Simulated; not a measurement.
Start from BAs (space group P6_422, No. 181; a = 3.459 Å, c = 7.482 Å; a hypothetical phase, not in the database extracts checked).

(Cell as relaxed with PBE.)

Levels (PAW): PBE (420 eV, no spin-orbit coupling); PBEsol (420 eV, spin-orbit coupling left out).

Each level relaxes its own structure.

```
base                      PBE    PBEsol
-------------------  --------  --------
volume per atom      12.92 Å³  12.56 Å³
lattice parameter a   3.459 Å   3.429 Å
band gap              0.48 eV   0.31 eV
```

It is then changed as follows: cell and atoms relaxed at a pressure of 0.3 GPa.

| quantity | PBE | PBEsol |
|---|---|---|
| lattice parameter a | 3.456 Å | ? |
| valence-band top at Γ (three highest levels, from the VBM) | 0.00, -0.92, -1.18 eV | ? |
| band gap | 0.47 eV | ? |
| smallest direct gap | 2.16 eV | ? |

Given the PBE results, estimate those of PBEsol.


- lattice parameter a, PBEsol: 3.427 Å
- valence-band top at Γ (three highest levels, from the VBM), PBEsol: 0.00, -0.95, -1.26 eV
- band gap, PBEsol: 0.30 eV
- smallest direct gap, PBEsol: 2.13 eV

PBE's lattice parameter a lies 0.029 Å above PBEsol's (0.9 %); PBE's band gap lies 0.17 eV above PBEsol's; PBE's smallest direct gap lies 0.03 eV above PBEsol's. Neither level is exact; PBEsol is the comparison here, not a measurement.

Load acts through the strain it causes; cell and atoms are relaxed under it. No phonon test of stability was made. The base started in P3_121 and relaxed to P6_422 at this level.
